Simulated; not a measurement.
**CdSe: element substitutions**

Consider CdSe in the zinc blende structure (space group F-43m, No. 216; a = 6.196 Å).

Each row replaces one element on all its sites; cell and atoms are relaxed.

Calculations: plane-wave PAW DFT at the PBE level (unnamed code 420 eV), no spin-orbit coupling, earlier PAW set.

| case | shortest interatomic distance | density |
|---|---|---|
| base | 2.683 Å | 5.34 g/cm³ |
| Se → Ge | 2.675 Å | 5.21 g/cm³ |
| Cd → Bi | 2.943 Å | 6.09 g/cm³ |
| Cd → Ge | 2.748 Å | 3.94 g/cm³ |
| Se → As | 2.656 Å | 5.39 g/cm³ |

Whether these cells are dynamically stable was not tested. As relaxed here, CdGe, BiSe, GeSe and CdAs are hypothetical phases, not in the database extracts checked. The final runs are not spin-polarised. An odd electron count without spin: BiSe and CdAs.
